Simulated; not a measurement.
# AlTlF$_{4}$ (space group P4/mmm, No. 123)

```cif
data_AlF4Tl
_chemical_formula_sum 'Al1 Tl1 F4'
_space_group_name_H-M_alt 'P4/mmm'
_space_group_IT_number 123
_space_group_name_Hall '-P 4 2'
_cell_length_a 3.64974
_cell_length_b 3.64974
_cell_length_c 6.32620
_cell_angle_alpha 90.000
_cell_angle_beta 90.000
_cell_angle_gamma 90.000
loop_
_atom_site_label
_atom_site_type_symbol
_atom_site_symmetry_multiplicity
_atom_site_Wyckoff_symbol
_atom_site_fract_x
_atom_site_fract_y
_atom_site_fract_z
_atom_site_occupancy
Al1 Al 1 a 0.00000 0.00000 0.00000 1
Tl1 Tl 1 d 0.50000 0.50000 0.50000 1
F1 F 2 g 0.00000 0.00000 0.28162 1
F2 F 2 f 0.00000 0.50000 0.00000 1
```

Level of theory: PBEsol (PAW, no spin-orbit coupling), earlier PAW set. Γ-centred 9×9×5 mesh, Fermi–Dirac width 0.05 eV.

```yaml
volume_per_atom: 14.04 Å³
density: 6.06 g/cm³
band_gap: 4.15 eV, indirect, R → X
Lowest conduction-band minima above the VBM: X (0, 1/2, 0) 4.15 eV; Z (0, 0, 1/2) 4.26 eV
total_energy: -2505.103 eV/atom (σ→0; compares only within this code and set-up)
```

Spin-orbit coupling, missing from the scalar runs, can matter with Tl. Semilocal Kohn–Sham gaps tend to fall short of experiment. No phonon test of stability was made.
